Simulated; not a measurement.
Take BeSe in the zinc blende structure (space group F-43m, No. 216; a = 5.178 Å) as the base. Axes: x, y, z lie along the cube axes.

Method: PBE (PAW; 420 eV plane waves; no SOC).

For the base:

The valley order is X along ⟨100⟩ 2.67 eV and the valence-band top at Γ is 0.00, 0.00, 0.00 eV.

It is then changed as follows: the cell is stretched by 0.50 % along z with no lateral relaxation; the atoms relax in the strained cell.

Q: Estimate the effect on the valley order.

A: The valley order (the lowest conduction-band minima on the path, energy above the VBM, named in the base's zone) becomes X along [010] 2.66 eV; X along [001] 2.70 eV (base: X along ⟨100⟩ 2.67 eV).

Q: What happens to the valence-band top at Γ?

A: The valence-band top at Γ (three highest levels, from the VBM) becomes 0.00, 0.00, -0.03 eV (base: 0.00, 0.00, 0.00 eV).

The levels and masses belong to the bands next to the band gap. No phonon test of stability was made.
